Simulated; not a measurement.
## Pressure series in hypothetical ReO3 type ScCl3

Base system: ScCl3 in the ReO3 type structure (space group Pm-3m, No. 221; a = 4.9632 Å; a hypothetical phase, not in the database extracts checked).

The cell is relaxed at each pressure. Every row keeps the cubic Pm-3m structure, in which symmetry fixes the atoms' positions and the octahedra can't tilt, as they often do in ReO3 type crystals under pressure.

Computed with r2SCAN (PAW, no spin-orbit coupling).

| change | shortest interatomic distance | smallest direct gap |
|---|---|---|
| base | 2.482 Å | 3.65 eV |
| pressure −2 GPa | 2.522 Å | 3.55 eV |
| pressure −1 GPa | 2.501 Å | 3.61 eV |
| pressure 0.3 GPa | 2.476 Å | 3.66 eV |
| pressure 0.7 GPa | 2.469 Å | 3.68 eV |
| pressure 1.5 GPa | 2.457 Å | 3.70 eV |
| pressure 3 GPa | 2.435 Å | 3.74 eV |
| pressure 5 GPa | 2.409 Å | 3.78 eV |
| pressure 7.5 GPa | 2.381 Å | 3.80 eV |
| pressure 10 GPa | 2.356 Å | 3.82 eV |

Load acts through the strain it causes, here only a change of the cubic lattice constant. No phonon test of stability was made. Competing high-pressure phases were not computed. All final runs are without spin polarisation.
